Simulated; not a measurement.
**ZnSiP2: energy against strain**

ZnSiP2 (chalcopyrite, I-42d, 19.341 Å³/atom and stress up to 0.01 GPa in the relaxed cell, c along z) under an equal strain ε in the (001) plane with the normal axis free, as in a coherent film. PBE in a plane-wave DFT program (PAW, default set), 420 eV, 9×9×9 Γ-centred mesh, Fermi-Dirac smearing 0.05 eV; ions are relaxed, or left where forces stay under 0.02 eV/Å, within the symmetry of each cell.

Here s stands for strain and y for E less E0.

| strain (%) | E less E0 (meV/atom) |
|---|---|
| -3.00 | ? |
| -1.50 | 3.82 |
| -0.75 | 0.94 |
| 0.00 | 0.00 |
| 0.75 | 0.90 |
| 1.50 | 3.53 |

The 5 complete rows are fitted with a parabola, y against s. Least squares gives y = 0.001 - 0.0827·s + 1.6330·s². Residuals (row less fit): 0.021, -0.042, -0.001, 0.042, -0.021; standard error 0.047 (degrees of freedom: 2). The quadratic coefficient over the volume, 1.6330 meV × 10⁴ × 0.1602 / 19.341 Å³, is the biaxial elastic modulus of this plane = 135 ± 2 GPa (± standard error of the fit, which holds the terms cut off).

### Question
Predict the withheld y at s = -3.00 from the fit, and compare with the calculation.

### Answer
y = 0.001 - 0.0827 × (-3.00) + 1.6330 × (-3.00)² = 14.946 meV/atom. The calculation gives 15.81 meV/atom, 0.864 meV/atom above the prediction (5.5 % of the range of y in the table). The row lies outside the fitted rows, so this is an extrapolation. From the scatter of the fitted rows alone, a prediction at this place has a standard error of 0.193 meV/atom, so the miss is 4.5 times that.

A polynomial of degree 3 through the 8 other runs of the series gives 15.79 there, so most of the miss is curvature that the fit leaves out. Rows are the converged runs of the series near zero and its far end; series whose fitted rows scatter by over a few per cent of the range, as at a crossing or softening among them, aren't shown in this form, nor equations of state whose B0' disagrees with the runs' pressures. Most that stay on the fit to the last digits aren't either.
